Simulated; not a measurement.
CdTe: biaxial strain −1.78 %, plane normal [111], relaxed out of plane

Consider CdTe in the rock salt structure (space group Fm-3m, No. 225; a = 6.127 Å; relaxed with 0.1 eV smearing). Axes: x, y, z lie along the cube axes.

The change: compressive biaxial strain of 1.78 % in the plane normal to [111], as in epitaxy on a mismatched substrate; the out-of-plane cell vector and the atoms relax.

Computed with DFT with PBE, PAW potentials and a 420 eV plane-wave cutoff, no spin-orbit coupling. k-mesh 16×16×16 (Γ-centred); smearing 0.1 eV (Fermi–Dirac).

- Volume per atom: 28.26 Å³ (base 28.75 Å³)
- Space group: R-3m (No. 166) (base Fm-3m (No. 225))
- Shortest interatomic distance: 5.758 bohr (base 5.789 bohr)
- Energy relative to the base (free energy F): +3.8 meV/atom
- Band gap: zero (base zero)
- Out-of-plane strain: +1.89 %
- Ratio −ε⊥/ε∥: 1.06
- Mean in-plane stress (compression positive): +1.2 GPa

Stability against distortions was not tested. The final runs are not spin-polarised. This is not the structure that CdTe has at room temperature and ambient pressure.
